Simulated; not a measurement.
Input:

```xyz
2
Lattice="0.1057 3.1554 3.1554 3.1554 0.1057 3.1554 3.1554 3.1554 0.1057" Properties=species:S:1:pos:R:3 pbc="T T T"
Pb     0.0000     0.0000     0.0000
Se     3.2083     3.2083     3.2083
```

Computed with r2SCAN with spin-orbit coupling, rigid bands (plane waves, PAW). Condition of this run: uniaxial stress along [111] of -2 GPa (compression positive) (the target of the relaxation). Geometry: cell and atoms relaxed with r2SCAN, then loaded as said.

Task: Is this a good metal at this level?

Result: No. No gap is resolved, and few carriers conduct, as in a semimetal or a zero-gap semiconductor. N(E_F) = 0.0115 states/eV a cell at 300 K and the Drude plasma energy along the best axis is 0.35 eV, far under that of a typical simple or noble metal, by more than a factor of ten.
